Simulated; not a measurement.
**Response to strain in PbSe**

Take PbSe in the rock salt structure (space group Fm-3m, No. 225) as the base.

```
PbSe
1.0
    0.00000     3.10888     3.10888
    3.10888     0.00000     3.10888
    3.10888     3.10888     0.00000
Se Pb
1 1
Direct
  0.00000   0.00000   0.00000
  0.50000   0.50000   0.50000
```

Cartesian axes are those of the cell as printed.

Strains are applied to the cell and any free atomic positions relax; under biaxial strain the out-of-plane vector relaxes too.

Computed with PBE, no spin-orbit coupling.

Notes on the quantities. pressure: mean of the normal stresses, compression positive; energy relative to the base: free energy F.

| variant | band gap | gap character | volume per atom | pressure | energy relative to the base |
|---|---|---|---|---|---|
| base | 0.43 eV | direct at L | 30.05 Å³ | -0.01 GPa | 0 meV/atom |
| biaxial strain −2.44 %, plane normal [001], relaxed out of plane | 0.27 eV | direct at N | 28.75 Å³ | 2.39 GPa | +15 meV/atom |
| isotropic strain +0.73 % | 0.49 eV | direct at L | 30.71 Å³ | -0.98 GPa | +2.1 meV/atom |
| isotropic strain +0.93 % | 0.51 eV | direct at L | 30.89 Å³ | -1.22 GPa | +3.3 meV/atom |
| isotropic strain +4.95 % | 0.76 eV | direct at L | 34.73 Å³ | -4.89 GPa | +82 meV/atom |
| uniaxial strain ε_xx = −3.85 % | 0.27 eV | direct at N | 28.89 Å³ | 2.22 GPa | +19 meV/atom |
| uniaxial strain ε_zz = +1.87 % | 0.48 eV | direct at N | 30.61 Å³ | -0.79 GPa | +3.5 meV/atom |
| uniaxial strain ε_zz = +3.59 % | 0.50 eV | direct at N | 31.13 Å³ | -1.38 GPa | +12 meV/atom |
| tensor shear ε_yz = −0.83 % | 0.36 eV | indirect, S → R | 30.05 Å³ | -0.01 GPa | +0.4 meV/atom |
| tensor shear ε_yz = +2.21 % | 0.23 eV | indirect, S → R | 30.03 Å³ | -0.01 GPa | +3.2 meV/atom |

Spin-orbit coupling, missing from the scalar runs, can matter with Pb. Stability against distortions was not tested. The zero or small gap of PbSe under biaxial strain −2.44 %, plane normal [001], relaxed out of plane, PbSe under uniaxial strain ε_xx = −3.85 % and PbSe under tensor shear ε_yz = +2.21 % can change with the level of theory. k-point labels follow each cell's own Brillouin zone.
